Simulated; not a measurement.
Consider the following.

End structure of H on the 1x1 (0001) surface of hcp Co, ferromagnetic, one in a 3x3 cell, started at the site 'hollow Co-Co-Co over Co at depth 2.0 Å':

```yaml
crystal:
  lattice:
    - [7.47875, 0.00000, 0.00000]
    - [-3.73938, 6.47679, 0.00000]
    - [0.00000, 0.00000, 25.50000]
  atoms:
    - { symbol: Co, position: [0.22222, 0.11111, 0.38286] }
    - { symbol: Co, position: [0.22222, 0.44444, 0.38286] }
    - { symbol: Co, position: [0.22222, 0.77778, 0.38286] }
    - { symbol: Co, position: [0.55556, 0.11111, 0.38286] }
    - { symbol: Co, position: [0.55556, 0.44444, 0.38286] }
    - { symbol: Co, position: [0.55556, 0.77778, 0.38286] }
    - { symbol: Co, position: [0.88889, 0.11111, 0.38286] }
    - { symbol: Co, position: [0.88889, 0.44444, 0.38286] }
    - { symbol: Co, position: [0.88889, 0.77778, 0.38286] }
    - { symbol: Co, position: [0.11111, 0.22222, 0.45946] }
    - { symbol: Co, position: [0.11111, 0.55556, 0.45946] }
    - { symbol: Co, position: [0.11111, 0.88889, 0.45946] }
    - { symbol: Co, position: [0.44444, 0.22222, 0.45946] }
    - { symbol: Co, position: [0.44444, 0.55556, 0.45946] }
    - { symbol: Co, position: [0.44444, 0.88889, 0.45946] }
    - { symbol: Co, position: [0.77778, 0.22222, 0.45946] }
    - { symbol: Co, position: [0.77778, 0.55556, 0.45946] }
    - { symbol: Co, position: [0.77778, 0.88889, 0.45946] }
    - { symbol: Co, position: [0.22222, 0.11111, 0.54062] }
    - { symbol: Co, position: [0.22195, 0.44429, 0.54059] }
    - { symbol: Co, position: [0.22195, 0.77766, 0.54059] }
    - { symbol: Co, position: [0.55568, 0.11138, 0.54059] }
    - { symbol: Co, position: [0.55568, 0.44429, 0.54059] }
    - { symbol: Co, position: [0.55556, 0.77778, 0.54059] }
    - { symbol: Co, position: [0.88904, 0.11138, 0.54059] }
    - { symbol: Co, position: [0.88889, 0.44444, 0.54047] }
    - { symbol: Co, position: [0.88904, 0.77766, 0.54059] }
    - { symbol: Co, position: [0.11084, 0.22249, 0.61810] }
    - { symbol: Co, position: [0.11075, 0.55538, 0.61676] }
    - { symbol: Co, position: [0.11084, 0.88835, 0.61810] }
    - { symbol: Co, position: [0.44498, 0.22249, 0.61810] }
    - { symbol: Co, position: [0.44477, 0.55620, 0.61702] }
    - { symbol: Co, position: [0.44477, 0.88857, 0.61702] }
    - { symbol: Co, position: [0.77796, 0.22258, 0.61676] }
    - { symbol: Co, position: [0.77796, 0.55538, 0.61676] }
    - { symbol: Co, position: [0.77713, 0.88857, 0.61702] }
    - { symbol: H, position: [0.22222, 0.11111, 0.65669] }
```

Model: 37-atom slab, 6.0 Å thick at the start under the adsorbate (thin: gaps and levels are the slab's own), 5x5x1 mesh, Fermi-Dirac 0.1 eV, dipole correction, 18 atoms held, the rest relaxed; held to the start's symmetry, so lower structures may exist; spin-polarised, no spin-orbit, no U, no dispersion correction. At the end it is bonded to 3 Co. In PBE this state lies 0.04 eV over the lowest of the starts that converged ('hollow Co-Co-Co').

A negative adsorption energy means that the adsorbate is more stable on the surface than in its reference.

Task: Estimate the work function of the top face that PBE run with an electronic-structure code returns for this input.

Result: 4.97 eV

Task: Predict the change of the step from the bottom to the top vacuum level, against the clean slab from PBE.

Result: 0.00 eV (none that this slab and mesh can resolve)

Task: What adsorption energy against ½ H2(g) does PBE give?

Result: -0.51 eV

Task: Estimate the change of the work function that PBE returns for this input.

Result: 0.00 eV (too small for its sign to mean anything)
